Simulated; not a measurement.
A structure of Ru-slab on NbN(111), Nb-ended-slab (a run towards one local minimum of the spacing) (layers strained to one cell) off equilibrium:

```xyz
37
Lattice="5.2569 0.0000 0.0000 -2.6285 4.5526 0.0000 0.0000 0.0000 34.6840" Properties=species:S:1:pos:R:3 pbc="T T T"
Nb     0.8462     1.5194     9.1002
Nb     0.8895     4.5258     9.1002
Nb    -1.7357     3.0600     9.1002
N     -0.8341     4.6198    10.3040
N      1.7894     2.9651    10.3040
N     -0.9553     1.5204    10.3040
Nb     0.0000     0.0000    11.5432
Nb     0.0000     3.0351    11.5723
Nb     2.6285     1.5175    11.8167
N      0.7593     1.5037    12.9032
N      0.9466     4.4584    12.9032
N     -1.7059     3.1432    12.9032
Nb    -0.8165     4.6360    14.2081
Nb     1.7947     2.9417    14.2081
Nb    -0.9782     1.5275    14.2081
N      0.0000     0.0000    15.4294
N      0.0000     3.0351    15.5238
N      2.6285     1.5175    15.6580
Nb     0.8377     1.4791    16.8261
Nb     0.9287     4.5386    16.8261
Nb    -1.7664     3.0876    16.8261
Ru     1.3732     2.3478    19.0908
Ru    -0.0914     4.5680    19.0908
Ru    -1.2818     2.1895    19.0908
Ru    -2.6285     4.5526    19.0925
Ru     2.6285     1.5175    21.2745
Ru     1.3057     3.8047    21.2876
Ru     0.0137     1.5195    21.2876
Ru    -1.3194     3.7810    21.2876
Ru     1.3142     2.2763    23.4316
Ru     0.0000     4.5526    23.4316
Ru    -1.3142     2.2763    23.4316
Ru    -2.6285     4.5526    23.4130
Ru     2.6285     1.5175    25.5345
Ru     1.3142     3.7939    25.5326
Ru     0.0000     1.5175    25.5326
Ru    -1.3142     3.7939    25.5326
```

Calculation: PBE+D3(BJ) (plane waves to 420 eV, PAW). Spin–orbit coupling is left out; the runs are not spin-polarised. Its k-point mesh 7×7×1, Fermi–Dirac width 0.05 eV. A dipole correction is on.

### Question
What forces act on the atoms (eV/Å, in the order given)?

### Answer
```tsv
atom	Fx	Fy	Fz
Nb1	-0.008	0.009	0.001
Nb2	-0.004	-0.012	0.001
Nb3	0.012	0.002	0.001
N4	-0.028	-0.046	0.050
N5	-0.026	0.047	0.050
N6	0.054	-0.001	0.050
Nb7	0.000	0.000	0.021
Nb8	0.000	0.000	-0.033
Nb9	0.000	0.000	-0.001
N10	0.024	0.012	-0.032
N11	-0.022	0.015	-0.032
N12	-0.002	-0.026	-0.032
Nb13	0.005	0.021	-0.008
Nb14	0.016	-0.014	-0.008
Nb15	-0.020	-0.006	-0.008
N16	0.000	0.000	0.012
N17	0.000	0.000	-0.008
N18	0.000	0.000	0.015
Nb19	0.038	-0.001	-0.005
Nb20	-0.019	0.034	-0.005
Nb21	-0.020	-0.033	-0.005
Ru22	-0.008	-0.001	-0.004
Ru23	0.004	-0.006	-0.004
Ru24	0.003	0.007	-0.004
Ru25	0.000	0.000	-0.002
Ru26	0.000	0.000	-0.031
Ru27	-0.008	-0.007	0.007
Ru28	-0.002	0.010	0.007
Ru29	0.010	-0.003	0.007
Ru30	0.039	0.049	0.002
Ru31	-0.062	0.010	0.002
Ru32	0.023	-0.059	0.002
Ru33	0.000	0.000	-0.003
Ru34	0.000	0.000	-0.003
Ru35	-0.001	0.002	0.001
Ru36	0.002	0.000	0.001
Ru37	-0.001	-0.002	0.001
```
